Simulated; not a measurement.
Functionals compared on H2O on the (000-1) surface of 4H silicon carbide (H on every top atom; a constructed slab, bottom: 1 H on 1 bottom sites), one in a cell of 33 Å², started at the site 'hollow H-H-H over Si at depth 1.7 Å', in the program (plane waves, PAW). The structure was relaxed with PBE; the other rows are single points on it, each with its references at the same level. Cutoff 420 eV (500 eV for r2SCAN). HSE06 used the coarser mesh 3x3x1.

Slab: 43 atoms, 10.8 Å thick at the start with caps and adatoms under the adsorbate (thin: gaps and levels are the slab's own); k 4x4x1, smearing 0.01 eV, dipole-corrected; 20 atoms held, the rest relaxed; no symmetry held; no spin, no spin-orbit, no U, no dispersion correction. At the end no host atom lies within bonding distance. In PBE it is, or lies within 0.03 eV of, the lowest of the starts that converged. These notes are the PBE run's. Adsorption energies are against H2O(g). A negative adsorption energy means that the adsorbate is more stable on the surface than in its reference.

| functional | adsorption energy (eV) | rough cost of the single point |
|---|---|---|
| PBE | -0.05 | – |
| RPBE | -0.03 | roughly 2.0 core-minutes |
| r2SCAN | -0.07 | very roughly 3 core-minutes |
| HSE06 | -0.05 | around 30 core-minutes (rough) |

The program is a quantum-chemistry and plane-wave code.
